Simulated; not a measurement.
Starting structure for NH3 on the 1x1 (111) surface of fcc Al, one in a 2x2 cell, started at the site 'top Al'.

```xyz
20
Lattice="5.7162 0.0000 0.0000 -2.8581 4.9504 0.0000 0.0000 0.0000 26.5000" Properties=species:S:1:pos:R:3 pbc="T T T"
Al     0.0000     1.6501     9.7631
Al    -1.4290     4.1253     9.7631
Al     2.8581     1.6501     9.7631
Al     1.4290     4.1253     9.7631
Al     1.4290     0.8251    12.1036
Al     0.0000     3.3002    12.1036
Al     4.2871     0.8251    12.1036
Al     2.8581     3.3002    12.1036
Al     0.0000     0.0000    14.3964
Al    -1.4290     2.4752    14.3964
Al     2.8581     0.0000    14.3964
Al     1.4290     2.4752    14.3964
Al     0.0000     1.6501    16.7369
Al    -1.4290     4.1253    16.7369
Al     2.8581     1.6501    16.7369
Al     1.4290     4.1253    16.7369
N      0.0000     1.6501    19.1169
H      0.9400     1.6501    19.4969
H     -0.4700     2.4642    19.4969
H     -0.4700     0.8361    19.4969
```

These are PBE (plane waves to 420 eV, PAW) values and carry that method's errors.

Model: 20-atom slab, 7.0 Å thick at the start under the adsorbate (thin: gaps and levels are the slab's own), 6x6x1 mesh, Fermi-Dirac 0.1 eV, dipole correction, 8 atoms held, the rest relaxed; start symmetry kept, larger cells not searched; no spin, no spin-orbit, no U, no dispersion correction. Held atoms (counted from 1): 1, 2, 3, 4, 5, 6, 7, 8.

### Question
Which atoms move most when this structure relaxes, how far, and what energy is gained?

### Answer
the energy falls by 0.13 eV. At the end it is bonded to Al. In PBE it is, or lies within 0.03 eV of, the lowest of the starts that converged. Moves over a fifth of the largest (Å, atoms counted from 1):

| atom | Δx | Δy | Δz |
|---|---|---|---|
| H18 | -0.06 | 0.40 | -0.09 |
| H19 | -0.31 | -0.25 | -0.09 |
| H20 | 0.37 | -0.15 | -0.09 |
| Al13 | 0.00 | 0.00 | 0.20 |

Path of the relaxation:

```json
[
 {"step": "1", "E − E_final (eV)": "0.130", "largest force component (eV/Å)": "0.739"},
 {"step": "4", "E − E_final (eV)": "0.011", "largest force component (eV/Å)": "0.319"},
 {"step": "5", "E − E_final (eV)": "0.005", "largest force component (eV/Å)": "0.206"},
 {"step": "7", "E − E_final (eV)": "0.003", "largest force component (eV/Å)": "0.015"},
 {"step": "11", "E − E_final (eV)": "0.001", "largest force component (eV/Å)": "0.008"},
 {"step": "13", "E − E_final (eV)": "0.001", "largest force component (eV/Å)": "0.110"},
 {"step": "14", "E − E_final (eV)": "0.000", "largest force component (eV/Å)": "0.046"},
 {"step": "18", "E − E_final (eV)": "0.000", "largest force component (eV/Å)": "0.003"}
]
```
